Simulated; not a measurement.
## One base run on GeS2 (I-42d, 6 atoms in the cell) and variants with one or two settings moved

```xyz
6
Lattice="-2.8954 2.8954 4.5707 2.8954 -2.8954 4.5707 2.8954 2.8954 -4.5707" Properties=species:S:1:pos:R:3 pbc="T T T"
Ge     0.0000     0.0000     0.0000
Ge     0.0000     2.8954     2.2854
S      1.4477     1.5755     3.4280
S      1.5755    -1.4477     5.7134
S      1.4477     1.3199    -1.1427
S      1.3199     4.3431     1.1427
```

Base run A: HSE06, default PAW files made with PBE, self-consistent single point.

Its settings: basis.ecutwfc = 420 eV; kpoints.mp_grid.grid = 4 4 4; hamiltonian.xc = hse06; hamiltonian.pseudopotentials = {kind: paw} (the program's default PAW files); scf.occupations.method = fixed.

The starting cell comes from a database of computed structures (which also holds hypothetical and non-ambient phases and stackings), without a prior relaxation at this level. Its lattice was rescaled by a random factor within 2.5 % of one. In the base run, with a pressure of about -3 GPa the cell is away from its equilibrium volume at this level. The program's pressure includes its estimate of the finite-basis (Pulay) stress.

ΔF is the free energy per atom less that of run A. A dash stands where there is no value to compare (another energy zero or no entropy term, no result, no spin, no clean gap, or a mesh too coarse for one). Absolute energies have different zeros for different potentials, functionals, Hubbard and dispersion terms and are not compared across them.

Runs:
- B: hamiltonian.xc: hse06 → pbesol [PBEsol]
- C: hamiltonian.xc: hse06 → pbe0 [PBE0]
- D: kpoints.mp_grid.grid: 4 4 4 → 3 3 3; kpoints.mp_grid.shift: default → 0.5 0.5 0.5
- E: scf.convergence.dr2_threshold: default (1e-07 eV) → 0.001 eV
- F: scf.mixing.algorithm: default (the program chose MSR1) → broyden; scf.mixing.beta: default → 0.2
- G: scf.mixing.algorithm: default (the program chose MSR1) → anderson
- H: scf.exx.singularity: default → gygi_baldereschi

```tsv
run	ΔF (meV/atom)	pressure (GPa)	largest force (eV/Å)	gap on the mesh (eV)	k-points
A	0.00	-3.38	0.623	3.504	13
B	–	-3.16	0.381	2.334	13
C	–	-3.54	0.642	4.196	13
D	-0.07	-3.37	0.621	3.710	6
E	0.00	-3.37	0.623	3.504	13
F	0.00	-3.38	0.623	3.504	13
G	0.00	-3.38	0.623	3.504	13
H	–	-3.38	0.623	3.504	13
```

Run B against A: The pressure goes from -3.38 to -3.16 GPa, the largest force goes from 0.623 to 0.381 eV/Å and the gap on the mesh goes from 3.504 to 2.334 eV.

Run C against A: The pressure goes from -3.38 to -3.54 GPa, the largest force goes from 0.623 to 0.642 eV/Å and the gap on the mesh goes from 3.504 to 4.196 eV.

Run D against A: The free energy is nearly the same (within 1 meV/atom), the pressure hardly changes (-3.38 to -3.37 GPa), the largest force moves little (0.623 to 0.621 eV/Å) and the gap on the mesh goes from 3.504 to 3.710 eV. The wider gap comes from the sampling: run A has both band edges at Γ, which the shifted mesh leaves out.

Keys are those of the program.
